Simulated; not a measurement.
# (Ga,Al)2O3: Al$_{7}$GaO$_{12}$

A 20-atom cell of (Ga,Al)2O3 started in the beta-gallia structure, site fractions Ga 0.125, Al 0.875, short-range order 0.00 in the first shell of the mixed sites (0 is random, a negative value favours unlike neighbours), space group Pm at the end.

The mixing enthalpy is taken against the end members in the beta-gallia type (which need not be the stable form of Al2O3), relaxed in the same cell and mesh.

Methods: PBE (plane waves to 420 eV, PAW); HSE06 (plane waves to 420 eV, PAW). Geometries and values that name no level are of the first. No spin–orbit coupling; PBE gaps are too small against experiment. Its k-point mesh 7×2×4, Fermi–Dirac width 0.01 eV. HSE06 ran on meshes of its own (5×2×3); its edges and gaps are taken over the mesh and over extra points off it, mostly where PBE has its edges.

- volume per atom: 9.84 Å³
- Al–O bonds: 1.872 Å on average, from 1.768 to 2.033 (34)
- Ga–O bonds: 2.009 Å on average, from 1.938 to 2.074 (6)
- mixing enthalpy per site of the mixed sublattice: 19 meV (for this arrangement alone: the cell's one Ga sits on an octahedral site, while Ga favours the tetrahedral ones)
- departure of the mean lattice parameter from Vegard's line: under 0.15 %, inside the noise of the relaxations
- PBE gap over the mesh and listed points off it: 3.95 eV
- HSE06 gap (5×2×3 mesh): 5.75 eV

```
CELL_PARAMETERS angstrom
      0.00000    -2.96192     0.00000
     11.66377     0.00000    -2.88326
      0.00411     0.00000     5.69531
ATOMIC_POSITIONS crystal
  Al 0.00000 0.09095 0.79763
  Al 0.50000 0.58620 0.79000
  Al 0.00000 0.91302 0.20738
  Al 0.50000 0.40494 0.19982
  Ga 0.00000 0.65746 0.31555
  Al 0.50000 0.15758 0.31738
  Al 0.00000 0.33998 0.68058
  Al 0.50000 0.84546 0.68877
  O  0.00000 0.16062 0.11025
  O  0.50000 0.66082 0.09790
  O  0.00000 0.84411 0.89519
  O  0.50000 0.33803 0.88687
  O  0.00000 0.17321 0.56768
  O  0.50000 0.67616 0.57696
  O  0.00000 0.83235 0.43957
  O  0.50000 0.32424 0.43152
  O  0.00000 0.48802 0.25270
  O  0.50000 0.99668 0.25913
  O  0.00000 0.50260 0.73889
  O  0.50000 0.00756 0.74622
```
